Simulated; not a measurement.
The reference is TiN in the rock salt structure (space group Fm-3m, No. 225; a = 4.248 Å; relaxed with 0.1 eV smearing). Axes: x, y, z lie along the cube axes.

Level of theory: PBE (PAW; 420 eV plane waves; no spin-orbit coupling).

One thing is altered: every lattice vector is shortened by 1.33 %; the atoms relax in the strained cell.

Q: Predict the stress tensor and what it implies for the stiffness.

A: Stress of the strained cell less that of the base (GPa, compression positive):
```
   12.1     0.0     0.0
    0.0    12.1     0.0
    0.0     0.0    12.1
```

Then B = −ΔP/(ΔV/V₀) with ΔV/V₀ = -0.0394 gives secant stiffness values (nonlinear terms included at this strain): B ≈ 307 GPa.

As a check, the harmonic strain energy −½ V₀ Δσ:ε is 14 meV/atom; the computed energy rise is 14 meV/atom.

Stability against distortions was not tested. The final runs are not spin-polarised.
